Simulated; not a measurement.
Tetragonal perovskite PbTiO3, lattice parameter c

Reference value: 4.155 Å (measured, 0 K, extrapolated to 0 K; as tabulated in Zhang et al. (2017), arXiv:1702.04817).

Problem. Which of these levels comes closest to the reference?
(A) HSE06
(B) LDA
(C) PBE+SOC

Solution. B, LDA

```csv
level (code),value (Å),difference (%)
LDA,4.055,-2.41
PBE+SOC,4.796,+15.4
HSE06,4.684,+12.7
```

Of the ranked levels LDA (-2.41 %) comes nearest. Among them PBE+SOC (+15.4 %) misses by most. Of the ranked levels only LDA lands within 4 %.

The reference isn't brought to a static lattice, while the calculations are for one, so the differences are not the levels' errors alone.  Density-functional levels without +SOC have no spin–orbit coupling. PBE+SOC: the cell is over a tenth larger than the measured one, though the phase is the same (P4mm). PBE is known to stretch the c axis of PbTiO3 far too much (supertetragonality). Cutoffs and k meshes differ between the levels. The program's density-functional and Hartree–Fock values are scalar-relativistic unless marked +SOC, with PAW data made under PBE.

Differences are worked out from the printed values.
